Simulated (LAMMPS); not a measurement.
One boundary with several potentials: a symmetric tilt boundary about [001] in Al (fcc), boundary plane (15 2 0) of one grain on (15 -2 0) of the other, Σ229.

Potentials compared:
- EAM-type AlCu.eam.alloy: classical force field (static), pair style eam/alloy, file AlCu.eam.alloy (LAMMPS); Cai and Ye, Phys Rev B, 54, 8398-8410 (1996)
- EAM-type AlFe_mm.eam.fs: classical force field (static), pair style eam/fs, file AlFe_mm.eam.fs (LAMMPS); Mendelev, Srolovitz, Ackland and Han, J Mater Res 20, 208-218 (2005)
- EAM-type Al_mm.eam.fs: classical force field (static), pair style eam/fs, file Al_mm.eam.fs (LAMMPS)
- EAM-type NiAlH_jea.eam.alloy: classical force field (static), pair style eam/alloy, file NiAlH_jea.eam.alloy (LAMMPS); Moody and Baskes, Modell Sim Mater Sci Eng, 3, 289-307 (1995)

```csv
potential,energy,excess volume,lattice constant
EAM-type AlCu.eam.alloy,0.372 J/m²,0.21 Å,4.050 Å
EAM-type AlFe_mm.eam.fs,0.462 J/m²,0.39 Å,4.033 Å
EAM-type Al_mm.eam.fs,0.467 J/m²,0.36 Å,4.045 Å
EAM-type NiAlH_jea.eam.alloy,0.238 J/m²,0.52 Å,4.050 Å
```

Caution (row EAM-type AlCu.eam.alloy): the lowest energy was reached by under three starts, so a lower structure may have been missed.

Caution: the potential EAM-type AlFe_mm.eam.fs is made for dilute Fe in Al.

Caution: the potential EAM-type NiAlH_jea.eam.alloy is made for Ni, Ni3Al and hydrogen in them.
